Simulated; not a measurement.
A structure of PbI2 on PbI2 (PbI2 octahedral (1T); facing atoms over hollows or bridges) off equilibrium:

```
CELL_PARAMETERS angstrom
      4.55003     0.00000     0.00000
     -2.27502     3.94044     0.00000
      0.00000     0.00000    28.78000
ATOMIC_POSITIONS crystal
  I  0.66667 0.33333 0.31272
  Pb 0.00000 0.00000 0.37769
  I  0.33333 0.66667 0.44267
  I  0.50000 0.66667 0.55733
  Pb 0.16667 0.00000 0.62231
  I  0.83333 0.33333 0.68728
```

Method: PBE+D3(BJ) (plane waves to 420 eV, PAW). No spin–orbit coupling. Its k-point mesh 9×9×1, Fermi–Dirac width 0.01 eV. A dipole correction is on.

Task: What forces act on the atoms (eV/Å, in the order given)?

Result: 
```json
[
 {"atom": "I1", "Fx": "-0.018", "Fy": "0.002", "Fz": "-0.118"},
 {"atom": "Pb2", "Fx": "0.022", "Fy": "-0.003", "Fz": "-0.060"},
 {"atom": "I3", "Fx": "-0.196", "Fy": "0.002", "Fz": "-0.483"},
 {"atom": "I4", "Fx": "0.196", "Fy": "0.002", "Fz": "0.482"},
 {"atom": "Pb5", "Fx": "-0.022", "Fy": "-0.003", "Fz": "0.061"},
 {"atom": "I6", "Fx": "0.018", "Fy": "0.002", "Fz": "0.118"}
]
```
